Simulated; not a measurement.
Start of a relaxation of (SrO)9/(BaO)9 rock salt (001) superlattice on BaO:

```yaml
crystal:
  lattice:
    - [3.94120, 0.00000, 0.00000]
    - [0.00000, 3.94120, 0.00000]
    - [0.00000, 0.00000, 47.04724]
  atoms:
    - { symbol: Sr, position: [0.00000, 0.00000, 0.00000] }
    - { symbol: O, position: [0.50000, 0.50000, 0.00000] }
    - { symbol: Sr, position: [0.50000, 0.50000, 0.05188] }
    - { symbol: O, position: [0.00000, 0.00000, 0.05188] }
    - { symbol: Sr, position: [0.00000, 0.00000, 0.10375] }
    - { symbol: O, position: [0.50000, 0.50000, 0.10375] }
    - { symbol: Sr, position: [0.50000, 0.50000, 0.15563] }
    - { symbol: O, position: [0.00000, 0.00000, 0.15563] }
    - { symbol: Sr, position: [0.00000, 0.00000, 0.20750] }
    - { symbol: O, position: [0.50000, 0.50000, 0.20750] }
    - { symbol: Sr, position: [0.50000, 0.50000, 0.25938] }
    - { symbol: O, position: [0.00000, 0.00000, 0.25938] }
    - { symbol: Sr, position: [0.00000, 0.00000, 0.31125] }
    - { symbol: O, position: [0.50000, 0.50000, 0.31125] }
    - { symbol: Sr, position: [0.50000, 0.50000, 0.36313] }
    - { symbol: O, position: [0.00000, 0.00000, 0.36313] }
    - { symbol: Sr, position: [0.00000, 0.00000, 0.41501] }
    - { symbol: O, position: [0.50000, 0.50000, 0.41501] }
    - { symbol: Ba, position: [0.50000, 0.50000, 0.47056] }
    - { symbol: O, position: [0.00000, 0.00000, 0.47056] }
    - { symbol: Ba, position: [0.00000, 0.00000, 0.52980] }
    - { symbol: O, position: [0.50000, 0.50000, 0.52980] }
    - { symbol: Ba, position: [0.50000, 0.50000, 0.58903] }
    - { symbol: O, position: [0.00000, 0.00000, 0.58903] }
    - { symbol: Ba, position: [0.00000, 0.00000, 0.64827] }
    - { symbol: O, position: [0.50000, 0.50000, 0.64827] }
    - { symbol: Ba, position: [0.50000, 0.50000, 0.70750] }
    - { symbol: O, position: [0.00000, 0.00000, 0.70750] }
    - { symbol: Ba, position: [0.00000, 0.00000, 0.76674] }
    - { symbol: O, position: [0.50000, 0.50000, 0.76674] }
    - { symbol: Ba, position: [0.50000, 0.50000, 0.82597] }
    - { symbol: O, position: [0.00000, 0.00000, 0.82597] }
    - { symbol: Ba, position: [0.00000, 0.00000, 0.88521] }
    - { symbol: O, position: [0.50000, 0.50000, 0.88521] }
    - { symbol: Ba, position: [0.50000, 0.50000, 0.94444] }
    - { symbol: O, position: [0.00000, 0.00000, 0.94444] }
```

Computed with PBE (plane waves to 420 eV, PAW). Scalar-relativistic, without spin–orbit coupling. Its k-point mesh 6×6×1, Fermi–Dirac width 0.01 eV.

Held fixed: cell quantities a, b, angles; free forces relaxed under 0.02 eV/Å.

Task: What does it relax into, and how much energy is released?

Result: The energy falls by 0.164 eV, and the end has space group P4/mmm, which the start had and the run cannot lower.

```yaml
crystal:
  lattice:
    - [3.94120, 0.00000, 0.00000]
    - [0.00000, 3.94120, 0.00000]
    - [0.00000, 0.00000, 47.63303]
  atoms:
    - { symbol: Sr, position: [0.00000, 0.00000, 0.99703] }
    - { symbol: O, position: [0.50000, 0.50000, 0.99746] }
    - { symbol: Sr, position: [0.50000, 0.50000, 0.04972] }
    - { symbol: O, position: [0.00000, 0.00000, 0.04954] }
    - { symbol: Sr, position: [0.00000, 0.00000, 0.10229] }
    - { symbol: O, position: [0.50000, 0.50000, 0.10235] }
    - { symbol: Sr, position: [0.50000, 0.50000, 0.15490] }
    - { symbol: O, position: [0.00000, 0.00000, 0.15489] }
    - { symbol: Sr, position: [0.00000, 0.00000, 0.20750] }
    - { symbol: O, position: [0.50000, 0.50000, 0.20750] }
    - { symbol: Sr, position: [0.50000, 0.50000, 0.26010] }
    - { symbol: O, position: [0.00000, 0.00000, 0.26012] }
    - { symbol: Sr, position: [0.00000, 0.00000, 0.31272] }
    - { symbol: O, position: [0.50000, 0.50000, 0.31266] }
    - { symbol: Sr, position: [0.50000, 0.50000, 0.36529] }
    - { symbol: O, position: [0.00000, 0.00000, 0.36546] }
    - { symbol: Sr, position: [0.00000, 0.00000, 0.41797] }
    - { symbol: O, position: [0.50000, 0.50000, 0.41754] }
    - { symbol: Ba, position: [0.50000, 0.50000, 0.47327] }
    - { symbol: O, position: [0.00000, 0.00000, 0.47209] }
    - { symbol: Ba, position: [0.00000, 0.00000, 0.53205] }
    - { symbol: O, position: [0.50000, 0.50000, 0.53263] }
    - { symbol: Ba, position: [0.50000, 0.50000, 0.59043] }
    - { symbol: O, position: [0.00000, 0.00000, 0.59015] }
    - { symbol: Ba, position: [0.00000, 0.00000, 0.64901] }
    - { symbol: O, position: [0.50000, 0.50000, 0.64912] }
    - { symbol: Ba, position: [0.50000, 0.50000, 0.70750] }
    - { symbol: O, position: [0.00000, 0.00000, 0.70750] }
    - { symbol: Ba, position: [0.00000, 0.00000, 0.76600] }
    - { symbol: O, position: [0.50000, 0.50000, 0.76588] }
    - { symbol: Ba, position: [0.50000, 0.50000, 0.82457] }
    - { symbol: O, position: [0.00000, 0.00000, 0.82486] }
    - { symbol: Ba, position: [0.00000, 0.00000, 0.88295] }
    - { symbol: O, position: [0.50000, 0.50000, 0.88238] }
    - { symbol: Ba, position: [0.50000, 0.50000, 0.94174] }
    - { symbol: O, position: [0.00000, 0.00000, 0.94292] }
```
